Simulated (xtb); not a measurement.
xtb 6.7.1, GFN1-xTB: Zr(NMe)(Me)(Cp) (C[N]=[Zr+][CH3].c1cc[cH-]c1), 20 atoms. The geometry is a generated start, not checked to be a minimum at this level.

| Property | Result |
|---|---|
| run flags | --grad |
| method | GFN1-xTB |
| --acc | 1 (default) |
| --etemp (K) | 300 (default) |
| basis functions | 64 |
| valence electrons | 48 |

```xyz
20

Zr     0.2874    -0.0324     0.1103
N      1.1311    -1.2222    -1.0266
C      2.0017    -2.0596    -1.7708
H      3.0622    -1.8663    -1.5262
H      1.8004    -3.1278    -1.5696
H      1.8724    -1.8993    -2.8574
C      1.7805     0.4288     1.7196
H      1.6462    -0.2601     2.5767
H      1.6169     1.4506     2.1094
H      2.8420     0.3629     1.4414
C     -1.8210     0.6674     1.2748
C     -2.1885    -0.2983     0.3058
C     -1.9507     0.2575    -0.9745
C     -1.4142     1.5558    -0.7963
C     -1.3469     1.8112     0.5955
H     -2.0105     0.5976     2.3419
H     -2.7161    -1.2284     0.5024
H     -2.2244    -0.1928    -1.9240
H     -1.2540     2.2876    -1.5844
H     -1.1144     2.7677     1.0520
```

Charge 0 and multiplicity 1 are set for this test and not shown to be the ground state.

One run each on 1 thread. Values of broydamp tried: 0.02, 0.05, 0.1, 0.2, 0.4 (default), 0.6, 0.8, 1.

### Question
How does the count of SCC iterations change with broydamp, and where is it least?

### Answer
Fewest SCC iterations, within one of each other: 0.4 (default) with 13, 0.6 with 14. The count rises to 28 at 0.02. All converge to one solution.

| broydamp | SCC iterations | end |
|---|---|---|
| 0.02 | 28 | same solution |
| 0.05 | 23 | same solution |
| 0.1 | 16 | same solution |
| 0.2 | 15 | same solution |
| 0.4 (default) | 13 | same solution |
| 0.6 | 14 | same solution |
| 0.8 | 17 | same solution |
| 1 | 19 | same solution |
